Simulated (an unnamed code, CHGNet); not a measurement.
PbI₂ (P6₃mc, No. 186): properties by level of theory

| level (code) | lattice parameter a (Å) | lattice parameter c (Å) |
|---|---|---|
| CHGNet 0.3.0 | 4.647 | 15.843 |
| LDA (unnamed code) | 4.465 | ___ |
| PBE-D3(BJ) (unnamed code) | ___ | 14.012 |

### Question
Some entries are withheld; supply them.

### Answer

- LDA (unnamed code), lattice parameter c (Å): 13.641
- PBE-D3(BJ) (unnamed code), lattice parameter a (Å): 4.556

Caveats: LDA has no dispersion term either, though it tends to give short spacings of layers, chains or molecules (LDA); the layers are stacked in the same way but lie further apart than under PBE-D3(BJ), as expected of a potential trained on PBE data without a dispersion term (CHGNet 0.3.0). The unnamed code's density-functional and Hartree–Fock values are scalar-relativistic unless marked +SOC, with PAW data made under PBE.

Computed values are for the static lattice.
